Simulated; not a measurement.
The reference is TiC in the rock salt structure (space group Fm-3m, No. 225; a = 4.3330 Å; relaxed with 0.1 eV smearing). Axes: x, y, z lie along the cube axes.

Method: DFT with PBE, PAW potentials and a 420 eV plane-wave cutoff, spin-orbit coupling left out.

Strains are applied to the cell and any free atomic positions relax; under biaxial strain the out-of-plane vector relaxes too.

One change was made to it. Results:

```csv
quantity,base,after
energy relative to the base (free energy F),0 meV/atom,+0.5 meV/atom
band gap,zero,zero
```

Task: Name the change that was made.
A) isotropic strain +3.02 %
B) biaxial strain +4.98 %, plane normal [001], relaxed out of plane
C) tensor shear ε_xy = −0.49 %

Result: C, tensor shear ε_xy = −0.49 %. For comparison, the energy relative to the base in the other runs: biaxial strain +4.98 %, plane normal [001], relaxed out of plane gives +76 meV/atom; isotropic strain +3.02 % gives +60 meV/atom.

Whether these cells are dynamically stable was not tested. The final runs are not spin-polarised.
